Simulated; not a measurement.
Antifluorite Li2Se was calculated with PBEsol-D3(BJ) (plane waves, PAW).

Settings: plane-wave cutoff 520 eV, 10×10×10 k mesh, Fermi–Dirac smearing 0.01 eV, scalar-relativistic PAW data made under PBE.

Cell (relaxed at this level):

```
CELL_PARAMETERS angstrom
      0.00000     2.91094     2.91094
      2.91094     0.00000     2.91094
      2.91094     2.91094     0.00000
ATOMIC_POSITIONS crystal
  Li 0.25000 0.25000 0.25000
  Li 0.75000 0.75000 0.75000
  Se 0.00000 0.00000 0.00000
```

Problem. Predict the bulk modulus, band gap, smallest direct gap on the k points sampled and pressure derivative B′ of the bulk modulus.

Solution. 
- bulk modulus: 39.7 GPa
- band gap: 2.75 eV (indirect)
- smallest direct gap on the k points sampled: 3.64 eV
- pressure derivative B′ of the bulk modulus: 3.9

Spin–orbit coupling is not included.

Static lattice: no zero-point or thermal effects.

The result took about 40 core-seconds (a rough figure).
